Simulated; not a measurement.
Start of a relaxation of rock-salt TiC (1 1 0) on antifluorite Mg2Si (1 1 0) (film strained to the substrate, started from cuts of the bulks and a machine-learned relaxation; slabs Mg12Si6 and C12Ti12, which can lie off the formulas), prepared with a machine-learned potential:

```yaml
crystal:
  lattice:
    - [4.49948, 0.00000, -0.02968]
    - [4.49948, 6.36323, -0.11574]
    - [0.21689, 2.84440, 22.68245]
  atoms:
    - { symbol: Mg, position: [0.02125, 0.11504, 0.14771] }
    - { symbol: Mg, position: [0.49465, 0.09921, 0.02435] }
    - { symbol: Mg, position: [0.00898, 0.58640, 0.02033] }
    - { symbol: Mg, position: [0.49374, 0.63884, 0.13583] }
    - { symbol: Mg, position: [0.05034, 0.08625, 0.33984] }
    - { symbol: Mg, position: [0.52589, 0.11037, 0.23799] }
    - { symbol: Mg, position: [0.02398, 0.61584, 0.23728] }
    - { symbol: Mg, position: [0.55837, 0.58029, 0.33911] }
    - { symbol: Mg, position: [0.10666, 0.99784, 0.55467] }
    - { symbol: Mg, position: [0.57454, 0.05722, 0.43412] }
    - { symbol: Mg, position: [0.09410, 0.53690, 0.43551] }
    - { symbol: Mg, position: [0.59138, 0.51271, 0.55514] }
    - { symbol: Si, position: [0.74646, 0.88462, 0.13844] }
    - { symbol: Si, position: [0.71511, 0.37781, 0.05497] }
    - { symbol: Si, position: [0.80769, 0.83140, 0.33621] }
    - { symbol: Si, position: [0.77549, 0.36377, 0.24095] }
    - { symbol: Si, position: [0.83881, 0.76578, 0.52142] }
    - { symbol: Si, position: [0.83317, 0.29550, 0.44029] }
    - { symbol: C, position: [0.36877, 0.72949, 0.62662] }
    - { symbol: C, position: [0.86708, 0.23119, 0.62113] }
    - { symbol: C, position: [0.14599, 0.45040, 0.68954] }
    - { symbol: C, position: [0.63765, 0.95862, 0.68962] }
    - { symbol: C, position: [0.91572, 0.17881, 0.75577] }
    - { symbol: C, position: [0.41665, 0.67797, 0.75577] }
    - { symbol: C, position: [0.69199, 0.90141, 0.82195] }
    - { symbol: C, position: [0.18967, 0.40367, 0.82189] }
    - { symbol: C, position: [0.46314, 0.62972, 0.88854] }
    - { symbol: C, position: [0.96929, 0.12372, 0.88785] }
    - { symbol: C, position: [0.23959, 0.35313, 0.95150] }
    - { symbol: C, position: [0.73477, 0.85789, 0.95635] }
    - { symbol: Ti, position: [0.64181, 0.45452, 0.68875] }
    - { symbol: Ti, position: [0.14064, 0.95578, 0.68861] }
    - { symbol: Ti, position: [0.87082, 0.72732, 0.63200] }
    - { symbol: Ti, position: [0.37059, 0.22736, 0.63137] }
    - { symbol: Ti, position: [0.19040, 0.90317, 0.81957] }
    - { symbol: Ti, position: [0.69059, 0.40305, 0.81964] }
    - { symbol: Ti, position: [0.41701, 0.17754, 0.75840] }
    - { symbol: Ti, position: [0.91689, 0.67771, 0.75812] }
    - { symbol: Ti, position: [0.73833, 0.35434, 0.94601] }
    - { symbol: Ti, position: [0.23671, 0.85580, 0.94659] }
    - { symbol: Ti, position: [0.96889, 0.62419, 0.88832] }
    - { symbol: Ti, position: [0.46970, 0.12343, 0.88985] }
```

Method: PBE (plane waves to 420 eV, PAW). Scalar-relativistic, without spin–orbit coupling; the runs are not spin-polarised. Its k-point mesh 7×4×1, Fermi–Dirac width 0.05 eV.

Held fixed: cell quantities a, b, gamma; free forces relaxed under 0.04 eV/Å.

Question: What does it relax into, and how much energy is released?

Answer: The energy falls by 0.415 eV, and the end has space group P1.

```yaml
crystal:
  lattice:
    - [4.49942, -0.00017, -0.03710]
    - [4.49849, 6.36009, -0.24943]
    - [0.18096, 2.39614, 22.91956]
  atoms:
    - { symbol: Mg, position: [0.01594, 0.09187, 0.14399] }
    - { symbol: Mg, position: [0.47858, 0.12846, 0.02317] }
    - { symbol: Mg, position: [0.99101, 0.61620, 0.02294] }
    - { symbol: Mg, position: [0.50696, 0.60052, 0.14347] }
    - { symbol: Mg, position: [0.05769, 0.05026, 0.33943] }
    - { symbol: Mg, position: [0.53616, 0.07153, 0.23814] }
    - { symbol: Mg, position: [0.03191, 0.57598, 0.23806] }
    - { symbol: Mg, position: [0.56195, 0.54581, 0.33944] }
    - { symbol: Mg, position: [0.12022, 0.98609, 0.55449] }
    - { symbol: Mg, position: [0.57950, 0.02818, 0.43385] }
    - { symbol: Mg, position: [0.08829, 0.51967, 0.43374] }
    - { symbol: Mg, position: [0.60764, 0.49846, 0.55440] }
    - { symbol: Si, position: [0.75895, 0.84870, 0.13579] }
    - { symbol: Si, position: [0.73979, 0.36748, 0.05357] }
    - { symbol: Si, position: [0.80904, 0.79883, 0.33587] }
    - { symbol: Si, position: [0.78503, 0.32276, 0.24167] }
    - { symbol: Si, position: [0.85561, 0.75053, 0.52394] }
    - { symbol: Si, position: [0.83606, 0.27179, 0.44175] }
    - { symbol: C, position: [0.38337, 0.72294, 0.63025] }
    - { symbol: C, position: [0.88054, 0.22523, 0.62123] }
    - { symbol: C, position: [0.15446, 0.45181, 0.68767] }
    - { symbol: C, position: [0.64244, 0.96393, 0.68785] }
    - { symbol: C, position: [0.91584, 0.19065, 0.75728] }
    - { symbol: C, position: [0.41720, 0.68915, 0.75737] }
    - { symbol: C, position: [0.68360, 0.92292, 0.82025] }
    - { symbol: C, position: [0.18212, 0.42446, 0.82013] }
    - { symbol: C, position: [0.44510, 0.66168, 0.88983] }
    - { symbol: C, position: [0.95715, 0.14954, 0.88969] }
    - { symbol: C, position: [0.21613, 0.39078, 0.94725] }
    - { symbol: C, position: [0.71808, 0.88883, 0.95629] }
    - { symbol: Ti, position: [0.64903, 0.45733, 0.68817] }
    - { symbol: Ti, position: [0.14848, 0.95773, 0.68827] }
    - { symbol: Ti, position: [0.88400, 0.72203, 0.63254] }
    - { symbol: Ti, position: [0.38416, 0.22235, 0.63070] }
    - { symbol: Ti, position: [0.18260, 0.92398, 0.81931] }
    - { symbol: Ti, position: [0.68217, 0.42427, 0.81789] }
    - { symbol: Ti, position: [0.41673, 0.18959, 0.75821] }
    - { symbol: Ti, position: [0.91733, 0.68921, 0.75961] }
    - { symbol: Ti, position: [0.71507, 0.39172, 0.94497] }
    - { symbol: Ti, position: [0.21576, 0.89102, 0.94682] }
    - { symbol: Ti, position: [0.95049, 0.65613, 0.88928] }
    - { symbol: Ti, position: [0.45110, 0.15567, 0.88931] }
```
